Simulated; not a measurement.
A computed series for NaF: thickness series

Start from NaF in the rock salt structure (space group Fm-3m, No. 225).

```xyz
2
Lattice="0.0000 2.3508 2.3508 2.3508 0.0000 2.3508 2.3508 2.3508 0.0000" Properties=species:S:1:pos:R:3 pbc="T T T"
F      0.0000     0.0000     0.0000
Na     2.3508     2.3508     2.3508
```

Cartesian axes are those of the cell as printed.

Free-standing slabs (2 atom(s) a layer) normal to the z axis with 15 Å of vacuum; in-plane cell held at bulk.

Level of theory: DFT with PBE, PAW potentials and a 420 eV plane-wave cutoff, without spin-orbit coupling.

Notes on the quantities. layer's space group: with vacuum.

```tsv
variant	gap character	band gap	thickness between the outermost nuclei	shortest interatomic distance	layer's space group
base	–	6.09 eV	–	2.351 Å	–
1 layer	indirect, M → Γ	5.15 eV	–	2.351 Å	P4/mmm (No. 123)
2 layers	direct at Γ	5.49 eV	2.37 Å	2.337 Å	P4/nmm (No. 129)
3 layers	direct at Γ	5.57 eV	4.72 Å	2.334 Å	P4/mmm (No. 123)
4 layers	direct at Γ	5.62 eV	7.07 Å	2.337 Å	P4/nmm (No. 129)
5 layers	direct at Γ	5.65 eV	9.42 Å	2.336 Å	P4/mmm (No. 123)
6 layers	direct at Γ	5.67 eV	11.77 Å	2.336 Å	P4/nmm (No. 129)
7 layers	direct at Γ	5.68 eV	14.12 Å	2.336 Å	P4/mmm (No. 123)
```

No phonon test of stability was made. Labels are those of the standard path for the cell's own space group.
